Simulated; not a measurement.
Effect of uniaxial strain ε_yy = +3.02 % on GaP

Start from GaP in the zinc blende structure (space group F-43m, No. 216; a = 5.506 Å). Axes: x, y, z lie along the cube axes.

Perturbation: uniaxial strain ε_yy = +3.02 %, all other strain components held at zero; the atoms relax in the strained cell.

All numbers come from plane-wave PAW DFT at the PBE level (unnamed code 420 eV), no SOC, earlier PAW set. Settings: 10×10×10 k-points, 0.05 eV Fermi–Dirac smearing.

The volume per atom goes up by 0.63 Å³ (20.87 Å³ → 21.50 Å³) and the space group becomes I-4m2 (No. 119) (base: F-43m (No. 216)). The shortest interatomic distance increases by 0.0242 Å (2.384 Å → 2.409 Å) and the energy rises by 7.2 meV/atom. The pressure (mean of the normal stresses, compression positive) shrinks by 2.15 GPa (0.01 GPa → -2.14 GPa) and the band gap falls by 0.303 eV, from 1.58 eV to 1.27 eV. The gap character remains direct at Γ and the electron mass goes from 0.10 mₑ (at Γ) to 0.087 mₑ (at Γ). The valence-band top at Γ (three highest levels, from the VBM) goes from 0.00, 0.00, 0.00 eV to 0.00, 0.00, -0.17 eV and the valley order (the lowest conduction-band minima on the path, energy above the VBM, named in the base's zone) changes from Γ 1.58 eV; L along ⟨111⟩ 1.58 eV; a point along ⟨100⟩, about 1.0 Å⁻¹ from Γ 1.64 eV to Γ 1.27 eV; L along [1-1-1] 1.42 eV; a point along [001], about 1.0 Å⁻¹ from Γ 1.55 eV; a point along [010], about 1.0 Å⁻¹ from Γ 1.80 eV. The stress (xx, yy, zz, yz, xz, xy; compression positive) comes out as (-1.39, -3.64, -1.39, 0.00, 0.00, 0.00) GPa.

Cost of the whole job for the changed cell (relaxation, final SCF and bands): very roughly 16 core-seconds.

Masses are band curvatures over ±0.01 Å⁻¹ around the edge. Stability against distortions was not tested. The real GaP has an indirect gap at ambient pressure; PBE orders its close-lying valleys differently. k-point labels follow each cell's own Brillouin zone.
